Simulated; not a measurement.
A (0001) superlattice of 6 layers of ZnO and 6 of CdO (both in the wurtzite type), in-plane lattice that of ZnO strained by +1 %; the cell holds Zn6O12Cd6 (CdO held in this type, which need not be the stable form). The layers are 15.7 Å (ZnO) and 19.3 Å (CdO) thick, and the averaged potential energy of an electron has a slope of +7.9 MV/cm × e in ZnO.

These are PBE (plane waves to 420 eV, PAW) values and carry that method's errors. Scalar-relativistic, without spin–orbit coupling. Its k-point mesh 12×12×1, Fermi–Dirac width 0.01 eV. PBE leaves this superlattice without a gap (its bands overlap by about 0.03 eV), so free carriers can partly screen the fields, and the slopes are not those of an insulating stack.

### Question
What slope does periodicity ask of CdO, and what drop builds up across ZnO?

### Answer
The potential must return over a period, so the slope in CdO is −(+7.9) × 15.7 / 19.3 = -6.4 MV/cm × e if the steps at the two interfaces cancel; the supercell shows -5.5. The drop across ZnO is 1.24 eV.
